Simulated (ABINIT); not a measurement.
Several settings converged on NiAl (Pm-3m, 2 atoms in the cell)

```
CELL_PARAMETERS angstrom
      2.88133     0.00000     0.00000
      0.00000     2.88133     0.00000
      0.00000     0.00000     2.88133
ATOMIC_POSITIONS crystal
  Al 0.50000 0.50000 0.50000
  Ni 0.00000 0.00000 0.00000
```

Base method: LDA (PW92), norm-conserving pseudopotentials (PseudoDojo nc-sr-04 LDA standard) (plane waves; ABINIT).

Base settings: pseudos = [Al.upf, Ni.upf]; ecut = 49 Ha; occopt = 3; tsmear = 0.00367493 Ha; ngkpt = 5 5 5; nshiftk = 1; shiftk = 0 0 0; potentials = PseudoDojo nc-sr-04 LDA standard; nband = 16; kptopt = 1.

Core times come from one kind of shared machine, to one figure; runs under 30 s give none.

**Zone-centre phonons against the cutoff**

In this ladder: tolvrs = default; prtwf = default; prtden = default; istwfk = *1; tolvrs1 = 1e-16; ndtset = 2; prtwf1 = 1; getwfk2 = 1; kptopt2 = 2.

The mesh stays at the base's, so the ladder's end is converged at best in this setting alone.

Frequencies are those of the unrelaxed cell, without the LO-TO term of polar crystals.

Only quantities that move along the ladder and can be compared are tabulated.

| ecut | highest zone-centre frequency (cm⁻¹) | core time / last (rough) |
|---|---|---|
| 24 Ha | 250.8 | 0.2 |
| 29 Ha | 267.1 | 0.2 |
| 34 Ha | 275.5 | 0.2 |
| 49 Ha | 275.0 | 0.5 |
| 74 Ha | 275.0 | 1 |

Coarsest ecut that holds the highest zone-centre frequency within 5 cm⁻¹ of the last step, with all finer ones: 34 Ha, at about 0.2 of the last step's time; the step before is off by 7.9 cm⁻¹.

**Zone-centre phonons against the mesh**

In this ladder: tolvrs = default; prtwf = default; prtden = default; istwfk = *1; tolvrs1 = 1e-16; ndtset = 2; prtwf1 = 1; getwfk2 = 1; kptopt2 = 2.

Frequencies are those of the unrelaxed cell, without the LO-TO term of polar crystals.

Only quantities that move along the ladder and can be compared are tabulated.

```csv
ngkpt,highest zone-centre frequency (cm⁻¹),core time / last (rough)
3 3 3,283.2,0.04
7 7 7,274.0,0.1
11 11 11,275.0,0.8
13 13 13,274.6,1
```

Coarsest ngkpt in this table that holds the highest zone-centre frequency within 2 cm⁻¹ of the last step, with all finer ones: 7 7 7, at about 0.1 of the last step's time; the table's step before is off by 8.7 cm⁻¹. The base's 5 5 5 mesh, not listed here, holds it too: it gives 275.0 cm⁻¹ (the 49 Ha row of the cutoff ladder).

**Zone-centre phonons against the SCF threshold**

In this ladder: tolvrs = default; prtwf = default; prtden = default; istwfk = *1; ndtset = 2; prtwf1 = 1; getwfk2 = 1; kptopt2 = 2; nqpt2 = 1.

The mesh stays at the base's, so the ladder's end is converged at best in this setting alone.

Frequencies are those of the unrelaxed cell, without the LO-TO term of polar crystals.

Only quantities that move along the ladder and can be compared are tabulated.

| toldfe1 | highest zone-centre frequency (cm⁻¹) | core time / last (rough) |
|---|---|---|
| 3.7e-05 Ha | 273.1 | 0.7 |
| 3.7e-07 Ha | 275.0 | 0.5 |
| 3.7e-09 Ha | 275.0 | 0.5 |
| 3.7e-11 Ha | 275.0 | 0.5 |
| 3.7e-13 Ha | 275.0 | 1 |

Coarsest toldfe1 that holds the highest zone-centre frequency within 1 cm⁻¹ of the last step, with all finer ones: 3.7e-07 Ha; the step before is off by 1.9 cm⁻¹.

On the base run: the starting cell has typed, rounded lattice constants, without a prior relaxation at this level. Its lattice was rescaled by up to half a per cent. Spin polarisation is off. In the base run, with a pressure of about -8 GPa the cell is away from its equilibrium volume at this level. Without a gap this mesh is coarse (it stands for a supercell whose shortest vector is 14 Å).
